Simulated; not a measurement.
A structure of Rh 8H (hchhhhhc) (a stacking that need not occur in nature) off equilibrium:

```yaml
crystal:
  lattice:
    - [2.70960, 0.00000, 0.00000]
    - [-1.35480, 2.34658, 0.00000]
    - [0.00000, 0.00000, 17.69903]
  atoms:
    - { symbol: Rh, position: [0.00000, 0.00000, 0.00000] }
    - { symbol: Rh, position: [0.66667, 0.33333, 0.12500] }
    - { symbol: Rh, position: [0.33333, 0.66667, 0.25000] }
    - { symbol: Rh, position: [0.66667, 0.33333, 0.37500] }
    - { symbol: Rh, position: [0.33333, 0.66667, 0.50000] }
    - { symbol: Rh, position: [0.66667, 0.33333, 0.62500] }
    - { symbol: Rh, position: [0.33333, 0.66667, 0.75000] }
    - { symbol: Rh, position: [0.66667, 0.33333, 0.87500] }
```

Level of theory: PBE (plane waves to 420 eV, PAW). Spin–orbit coupling is left out. Its k-point mesh 27×27×6, Fermi–Dirac width 0.1 eV.

Q: What forces act on the atoms (eV/Å, in the order given), and what is the pressure?

A: 
| atom | Fx | Fy | Fz |
|---|---|---|---|
| Rh1 | 0.000 | 0.000 | 0.000 |
| Rh2 | 0.000 | 0.000 | 0.073 |
| Rh3 | 0.000 | 0.000 | -0.079 |
| Rh4 | 0.000 | 0.000 | 0.070 |
| Rh5 | 0.000 | 0.000 | 0.000 |
| Rh6 | 0.000 | 0.000 | -0.070 |
| Rh7 | 0.000 | 0.000 | 0.079 |
| Rh8 | 0.000 | 0.000 | -0.073 |

Pressure: 0.77 GPa.
